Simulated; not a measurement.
hypothetical diamond B with two functionals, strain tensor (xx, yy, zz, yz, xz, xy) = (−0.53, +1.03, +0.88, −0.13, +0.46, −0.02) %

Take B in the diamond structure (space group Fd-3m, No. 227; a = 4.052 Å; a hypothetical phase, not in the database extracts checked; relaxed with 0.1 eV smearing) as the base. Axes: x, y, z lie along the cube axes.

(Cell as relaxed with PBE.)

Levels (PAW): PBE (420 eV, no SOC); PBEsol (420 eV, scalar-relativistic without spin-orbit coupling).

Each level relaxes its own structure.

```json
[
 {"base": "volume per atom", "PBE": "8.32 Å³", "PBEsol": "8.20 Å³"},
 {"base": "lattice parameter a", "PBE": "7.657 bohr", "PBEsol": "7.621 bohr"},
 {"base": "band gap", "PBE": "zero", "PBEsol": "zero"}
]
```

Now apply this change: the symmetric strain tensor [-0.0053 -0.00015 0.00455; -0.00015 0.0103 -0.0013; 0.00455 -0.0013 0.0088]; the atoms relax in the strained cell.

```json
[
 {"quantity": "pressure (mean of the normal stresses, compression positive)", "PBE": "-2.4 GPa", "PBEsol": "___"},
 {"quantity": "energy relative to the base (free energy F)", "PBE": "+0.4 meV/atom", "PBEsol": "___"}
]
```

### Question
Predict the PBEsol column.

### Answer

- pressure (mean of the normal stresses, compression positive), PBEsol: -2.5 GPa
- energy relative to the base (free energy F), PBEsol: +0.4 meV/atom

The two agree on the energy relative to the base. Neither level is exact; PBEsol is the comparison here, not a measurement.

The diamond structure is held by symmetry here and is unstable against shear at both levels: under this strain the tension along x, the axis that was shortened, is above the mean. That is why the energy rises so little.
